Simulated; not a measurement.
Start of a relaxation of (ZnO)5/(CdO)13 wurtzite (0001) superlattice on CdO (CdO held in this type, which need not be the stable form):

```
CELL_PARAMETERS angstrom
      3.66995     0.00000     0.00000
     -1.83498     3.17827     0.00000
      0.00000     0.00000    49.78076
ATOMIC_POSITIONS crystal
  Zn 0.33333 0.66667 0.00000
  O  0.33333 0.66667 0.03657
  Zn 0.66667 0.33333 0.04863
  O  0.66667 0.33333 0.08519
  Zn 0.33333 0.66667 0.09725
  O  0.33333 0.66667 0.13382
  Zn 0.66667 0.33333 0.14588
  O  0.66667 0.33333 0.18245
  Zn 0.33333 0.66667 0.19451
  O  0.33333 0.66667 0.23108
  Cd 0.66667 0.33333 0.24552
  O  0.66667 0.33333 0.28930
  Cd 0.33333 0.66667 0.30374
  O  0.33333 0.66667 0.34752
  Cd 0.66667 0.33333 0.36196
  O  0.66667 0.33333 0.40574
  Cd 0.33333 0.66667 0.42018
  O  0.33333 0.66667 0.46396
  Cd 0.66667 0.33333 0.47840
  O  0.66667 0.33333 0.52218
  Cd 0.33333 0.66667 0.53662
  O  0.33333 0.66667 0.58040
  Cd 0.66667 0.33333 0.59484
  O  0.66667 0.33333 0.63862
  Cd 0.33333 0.66667 0.65306
  O  0.33333 0.66667 0.69684
  Cd 0.66667 0.33333 0.71128
  O  0.66667 0.33333 0.75506
  Cd 0.33333 0.66667 0.76950
  O  0.33333 0.66667 0.81328
  Cd 0.66667 0.33333 0.82772
  O  0.66667 0.33333 0.87150
  Cd 0.33333 0.66667 0.88594
  O  0.33333 0.66667 0.92972
  Cd 0.66667 0.33333 0.94416
  O  0.66667 0.33333 0.98794
```

Level of theory: PBE (plane waves to 420 eV, PAW). Scalar-relativistic, without spin–orbit coupling. Its k-point mesh 12×12×1, Fermi–Dirac width 0.01 eV.

Held fixed: cell quantities a, b, angles; free forces relaxed under 0.02 eV/Å.

Task: What does it relax into, and how much energy is released?

Result: The energy falls by 0.998 eV, and the end has space group P3m1, which the start had and the run cannot lower.

```
CELL_PARAMETERS angstrom
      3.66995     0.00000     0.00000
     -1.83498     3.17827     0.00000
      0.00000     0.00000    48.74267
ATOMIC_POSITIONS crystal
  Zn 0.33333 0.66667 0.00189
  O  0.33333 0.66667 0.04260
  Zn 0.66667 0.33333 0.04760
  O  0.66667 0.33333 0.08845
  Zn 0.33333 0.66667 0.09362
  O  0.33333 0.66667 0.13449
  Zn 0.66667 0.33333 0.13958
  O  0.66667 0.33333 0.18036
  Zn 0.33333 0.66667 0.18600
  O  0.33333 0.66667 0.22722
  Cd 0.66667 0.33333 0.23862
  O  0.66667 0.33333 0.28517
  Cd 0.33333 0.66667 0.29798
  O  0.33333 0.66667 0.34418
  Cd 0.66667 0.33333 0.35725
  O  0.66667 0.33333 0.40338
  Cd 0.33333 0.66667 0.41653
  O  0.33333 0.66667 0.46265
  Cd 0.66667 0.33333 0.47581
  O  0.66667 0.33333 0.52193
  Cd 0.33333 0.66667 0.53507
  O  0.33333 0.66667 0.58120
  Cd 0.66667 0.33333 0.59433
  O  0.66667 0.33333 0.64047
  Cd 0.33333 0.66667 0.65356
  O  0.33333 0.66667 0.69974
  Cd 0.66667 0.33333 0.71276
  O  0.66667 0.33333 0.75899
  Cd 0.33333 0.66667 0.77190
  O  0.33333 0.66667 0.81823
  Cd 0.66667 0.33333 0.83095
  O  0.66667 0.33333 0.87743
  Cd 0.33333 0.66667 0.88981
  O  0.33333 0.66667 0.93657
  Cd 0.66667 0.33333 0.94839
  O  0.66667 0.33333 0.99560
```
